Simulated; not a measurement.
The parent structure is CuAu (space group P4/mmm, No. 123; a = 2.8694 Å, c = 3.6452 Å; relaxed with 0.1 eV smearing). Axes: x, y, z lie along a, b, c of the conventional cell.

The values are results of PBE, scalar-relativistic without spin-orbit coupling, not measurements.

Perturbation: compressive biaxial strain of 0.44 % in the plane normal to [001], as in epitaxy on a mismatched substrate; the out-of-plane cell vector and the atoms relax.

Q: What does the calculation give for the in-plane stress after the change?

A: The mean in-plane stress (compression positive) is +0.3 GPa.

Q: Predict the new out-of-plane strain.

A: The out-of-plane strain comes out as +0.77 %.

The cell shape is soft and sensitive to smearing and k-mesh: the unstrained crystal relaxes to a = 2.8815 Å, c = 3.6148 Å with 0.05 eV smearing on a 16×16×13 mesh, against the cell above with 0.1 eV on 20×20×16. That shift is as large as the strain applied here, so the response, taken at the latter settings throughout, is only a rough guide. No phonon test of stability was made. All final runs are without spin polarisation.
